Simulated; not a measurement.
```
BaPbTi2O6
1.0
    3.90769     4.55970    -0.00021
   -3.90722     4.56010    -0.00004
    0.00017     0.00020     7.80185
Pb Ba Ti O
2 2 4 12
Direct
  0.93695   0.93748   0.99867
  0.93695   0.93748   0.49867
  0.48452   0.48505   0.99867
  0.48452   0.48505   0.49867
  0.46519   0.98397   0.24867
  0.46519   0.98397   0.74867
  0.98344   0.46572   0.24867
  0.98344   0.46572   0.74867
  0.52310   0.01256   0.99867
  0.52310   0.01256   0.49867
  0.01203   0.52363   0.99867
  0.01203   0.52363   0.49867
  0.28051   0.78317   0.24867
  0.28051   0.78317   0.74867
  0.78264   0.28104   0.24867
  0.78264   0.28104   0.74867
  0.27304   0.27357   0.24867
  0.27304   0.27357   0.74867
  0.76542   0.76596   0.24866
  0.76542   0.76596   0.74866
```

Level of theory: PBE (plane waves to 420 eV, PAW). Spin–orbit coupling is left out; the runs are not spin-polarised. Its k-point mesh 4×4×3, Fermi–Dirac width 0.01 eV.

Problem. Give the composition and order of this alloy cell, and its volume, bond lengths and gap.

Solution. A 20-atom cell of (Ba,Pb)TiO3 started in the perovskite structure, site fractions Ba 0.500, Pb 0.500, short-range order -0.33 in the first shell of the mixed sites (0 is random, a negative value favours unlike neighbours), space group Amm2 at the end, an ordered arrangement that its symmetry holds.
The volume per atom is 13.90 Å³, the Ba–O bonds comes out as 2.931 Å on average, from 2.743 to 3.220 (24) and the O–Ti bonds comes out as 1.948 Å on average, from 1.759 to 2.059 (20). The Ba–Ti distance (between neighbouring cations, not a bond) comes out as 3.582 Å on average, from 3.562 to 3.603 (16), the O–Pb bonds is 2.479 Å on average, from 2.457 to 2.500 (8) and the check of the structure type comes out as not passed: over a tenth of the atoms count other neighbours than the ideal type within 1.2 times their shortest bond (scaled by covalent radii), so no mixing enthalpy is given. The PBE gap over the mesh and listed points off it comes out as 2.21 eV.
